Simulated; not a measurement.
Thickness series in WS2

Consider WS2 in the 2H-MoS2 type structure (space group P6_3/mmc, No. 194; a = 3.115 Å, c = 11.773 Å; layered, stacked along the Cartesian z axis).

Free-standing slabs (3 atom(s) a layer) normal to the stacking axis with 15 Å of vacuum; in-plane cell relaxed.

Computed with PBEsol-D3(BJ) (PAW; 420 eV plane waves; no SOC).

Notes on the quantities. excess energy per area of both faces: slab less bulk energy over the cell's area: twice a surface energy.

```json
[
 {"change": "base", "excess energy per area of both faces": "–", "band gap": "0.65 eV", "shortest interatomic distance": "2.389 Å", "smallest direct gap": "1.92 eV"},
 {"change": "1 layer", "excess energy per area of both faces": "0.89 J/m²", "band gap": "1.99 eV", "shortest interatomic distance": "2.393 Å", "smallest direct gap": "2.04 eV"},
 {"change": "2 layers", "excess energy per area of both faces": "0.93 J/m²", "band gap": "1.19 eV", "shortest interatomic distance": "2.390 Å", "smallest direct gap": "1.99 eV"},
 {"change": "3 layers", "excess energy per area of both faces": "0.94 J/m²", "band gap": "0.93 eV", "shortest interatomic distance": "2.389 Å", "smallest direct gap": "1.95 eV"}
]
```

Slab and bulk use different k-meshes, which limits the precision of the excess energy. With W present, leaving out spin-orbit coupling can change the band edges. Stability against distortions was not tested.
